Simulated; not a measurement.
## A computed series for Pt: response to strain

Start from Pt in the fcc (Cu type) structure (space group Fm-3m, No. 225; a = 3.9721 Å; relaxed with 0.1 eV smearing). Axes: x, y, z lie along the cube axes.

Strains are applied to the cell and any free atomic positions relax.

Calculations: PBE (PAW; 420 eV plane waves; no SOC).

Notes on the quantities. energy relative to the base: free energy F; pressure: mean of the normal stresses, compression positive.

```tsv
case	volume per atom	energy relative to the base	pressure
base	15.67 Å³	0 meV/atom	0.0 GPa
uniaxial strain ε_zz = −3.00 %	15.20 Å³	+14 meV/atom	8.2 GPa
uniaxial strain ε_zz = −2.50 %	15.28 Å³	+9.9 meV/atom	6.7 GPa
uniaxial strain ε_zz = −2.00 %	15.35 Å³	[?]	[?]
uniaxial strain ε_zz = −1.00 %	15.51 Å³	+1.5 meV/atom	2.6 GPa
uniaxial strain ε_zz = −0.50 %	15.59 Å³	+0.4 meV/atom	1.3 GPa
uniaxial strain ε_zz = +0.50 %	15.75 Å³	+0.4 meV/atom	-1.2 GPa
uniaxial strain ε_zz = +1.00 %	15.82 Å³	+1.5 meV/atom	-2.4 GPa
uniaxial strain ε_zz = +2.00 %	15.98 Å³	+5.8 meV/atom	-4.6 GPa
uniaxial strain ε_zz = +2.50 %	16.06 Å³	+8.9 meV/atom	-5.6 GPa
```

Problem. What belongs in the blanks?

Solution. 
- uniaxial strain ε_zz = −2.00 %, energy relative to the base: +6.3 meV/atom
- uniaxial strain ε_zz = −2.00 %, pressure: 5.3 GPa

Stability against distortions was not tested. The final runs are not spin-polarised. Pt lies near a magnetic instability that expansion can trigger; it was not tested.
